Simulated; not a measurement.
# MoS2, point defects

The reference is a 12-atom supercell of MoS$_{2}$ in the 2H-MoS2 type structure (space group P6_3/mmc, No. 194; a = 3.149 Å, c = 12.091 Å; layered, stacked along the Cartesian z axis) at its relaxed geometry.

One neutral defect a cell, atoms relaxed at fixed cell.

Computed with Kohn–Sham DFT with the PBE-D3(BJ) functional, run with PAW and 420 eV plane waves, scalar-relativistic without spin-orbit coupling, earlier PAW set.

| change | largest displacement of a host atom from its site in the perfect cell | pressure |
|---|---|---|
| perfect supercell | – | 0.0 GPa |
| Te on a S site, symmetric start | 0.22 Å | 3.3 GPa |
| H interstitial (started 2.33 Å from the nearest host atom) | 0.09 Å | 0.4 GPa |
| Se on a S site | 0.07 Å | 1.2 GPa |
| S interstitial (started 2.16 Å from the nearest host atom) | 1.04 Å | 8.7 GPa |
| Mo on a S site (antisite), symmetric start | 0.63 Å | -1.9 GPa |

The magnetic state is the one reached from the starting moments; the real material's order can differ, and small cells can't hold many antiferromagnetic ones. In so small a cell the defect repeats every few ångströms: this is an ordered compound, not a dilute defect. With the S interstitial, whole layers slid against each other in the plane, so its 1.04 Å is mostly a change of stacking, not a local distortion around the defect. The mesh was chosen for an insulator and is coarse for the gapless case. Defects with a symmetric start kept the site's symmetry and may sit on a saddle; the others started slightly shaken. Seeded moments were not kept for Te on a S site, H interstitial (started 2.33 Å from the nearest host atom), Se on a S site and S interstitial (started 2.16 Å from the nearest host atom) and more. The program warned that a D3 coordination switch lies within reach, so dispersion energies are less smooth here.
